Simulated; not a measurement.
# A computed series for Sn: response to strain

The reference is Sn (space group I4_1/amd, No. 141; a = 5.950 Å, c = 3.214 Å; relaxed with 0.1 eV smearing). Axes: x, y, z lie along a, b, c of the conventional cell.

Strains are applied to the cell and any free atomic positions relax; under biaxial strain the out-of-plane vector relaxes too.

The values are results of PBE, PAW, 420 eV (no SOC), earlier PAW set, not measurements.

Candidates:
(a) uniaxial strain ε_yy = +4.18 %
(b) biaxial strain +0.64 %, plane normal [001], relaxed out of plane
(c) isotropic strain −5.74 %

Notes on the quantities. energy relative to the base: free energy F.

Question: Order them by energy relative to the base, highest first.

Answer: (c) isotropic strain −5.74 % (+156 meV/atom), (a) uniaxial strain ε_yy = +4.18 % (+9.2 meV/atom), (b) biaxial strain +0.64 %, plane normal [001], relaxed out of plane (+0.7 meV/atom)

A biaxial case was relaxed in a doubled cell and then solved in the primitive one. Whether these cells are dynamically stable was not tested.
